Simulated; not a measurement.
An input (PBEsol, PAW, 420 eV (spin-orbit coupling left out)):

Input:
```yaml
crystal:
  lattice:
    - [4.1869873566, 0, 0]
    - [-2.0934936783, 3.6260374161, 0]
    - [0, 0, 6.897793747]
  atoms:
    - { symbol: Cu, position: [0.6666666667, 0.3333333333, 0.873727055] }
    - { symbol: Cu, position: [0.3333333333, 0.6666666667, 0.373727055] }
    - { symbol: I, position: [0.6666666667, 0.3333333333, 0.501272945] }
    - { symbol: I, position: [0.3333333333, 0.6666666667, 0.001272945] }
basis: { ecutwfc: 420, ecutrho_ratio: 4, xc_grid: 2, fft_grid_basis: typed }
kpoints: { mp_grid: { grid: [16, 16, 9] } }
hamiltonian:
  xc: pbesol
  dispersion: none
  pseudopotentials: { kind: paw }
total_charge: -0.523617
scf: { occupations: { method: fermi_dirac, width: 0.0259 }, convergence: { dr2_threshold: 0.0000000004 } }
relax: { f_tol: 0.005, max_steps: 30 }
output: { forces: true, stress: true }
checkpoint: { write: state.ck, write_every: 1000 }
```

Problem. Which symmetry and how many k-points will the program report, and about how many plane waves at Γ?

Solution. Space group P63mc (ITA 186) with 12 operations, k-points 150 of 2304, and 2033 plane waves at Γ.

Charged cell with a jellium background: band edges are those of the host's band count, energies are not comparable with the neutral cell, and many-body gap narrowing is missing. No phonon test of stability was made. All final runs are without spin polarisation. The cell was made from CuI in the wurtzite structure (space group P6_3mc, No. 186) by this change: electrons 5.0×10^21 cm⁻³. This is not the structure that CuI has at room temperature and ambient pressure.
